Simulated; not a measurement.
This concerns the strain energy of SiO2, cell A over cell B. The value is E(A) − E(B), in meV per atom.

A: SiO2 (P4₁2₁2), 12 atoms in the cell, strained: lattice held at the given values, k-point mesh 6×6×4 on the run's own vectors.
```xyz
12
Lattice="5.2423 0.0000 0.0000 0.0000 5.2423 0.0000 0.0000 0.0000 6.9339" Properties=species:S:1:pos:R:3 pbc="T T T"
Si     3.7413     3.7413     3.4670
Si     4.1221     1.1202     5.2004
Si     1.5010     1.5010     0.0000
Si     1.1202     4.1221     1.7335
O      4.8438     3.9658     2.2942
O      3.8976     2.2226     4.0276
O      0.3985     1.2764     5.7611
O      1.3447     3.0197     0.5607
O      2.2226     3.8976     2.9063
O      1.2764     0.3985     1.1728
O      3.0197     1.3447     6.3733
O      3.9658     4.8438     4.6398
```

B: SiO2 (P4₁2₁2), 12 atoms in the cell, strained: lattice held at the given values, k-point mesh 6×6×4 on the run's own vectors.
```
O2Si
1.0
    4.99265     0.00000     0.00000
    0.00000     4.99265     0.00000
    0.00000     0.00000     6.93393
Si O
4 8
Cartesian
  3.47520   3.47520   3.46697
  4.01378   0.97887   5.20045
  1.51745   1.51745   0.00000
  0.97887   4.01378   1.73348
  4.42514   3.80874   2.19023
  3.68024   1.92882   3.92371
  0.56751   1.18391   5.65720
  1.31241   3.06383   0.45675
  1.92882   3.68024   3.01022
  1.18391   0.56751   1.27673
  3.06383   1.31241   6.47718
  3.80874   4.42514   4.74370
```

Plane-wave PAW calculations with the program, its PAW set soft_1, cutoff 420 eV, 500 eV for r2SCAN. The structures are at rest with PBE, within the held lattices; other levels are single points on them. HSE06 runs on coarser k-point meshes, mended by the PBE difference between the two meshes. Neutral cells; Fermi-Dirac smearing of at most 0.05 eV in the solids, energies taken to zero width. The lattices are those relaxed with PBE or held as stated, so at other levels the solids can be strained, which adds to the spread. A dispersion term (D3(BJ), or D4 for r2SCAN) was computed beside these levels and is taken off wherever the name lacks it. No zero-point or thermal terms. Cells are local rest points, mostly with their start's symmetry.

Q: Predict the value from PBE.

A: 5 meV/atom for A less B, so SiO2 (P4₁2₁2) (B) lies lower.

Q: What do the other levels give, and how wide is the spread?

A: 
```tsv
Level	value (meV/atom)	less PBE
r2SCAN	14	9
HSE06	7	2
```

The levels span 9 meV/atom, from PBE (5) to r2SCAN (14).
